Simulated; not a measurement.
BaAl4 (I4/mmm, No. 139), treated with PBE (PAW).

Numerical settings: plane-wave cutoff 500 eV, scalar-relativistic PAW data made under PBE.

Computed at the level's own relaxed cell.

**Question.** Give the computed volume per atom, lattice constant a and c axis length.

**Answer.** 
volume per atom: 23.67 Å³/atom
lattice constant a: 4.573 Å
c axis length: 11.321 Å

Spin–orbit coupling is not included.

Static lattice: no zero-point or thermal effects.
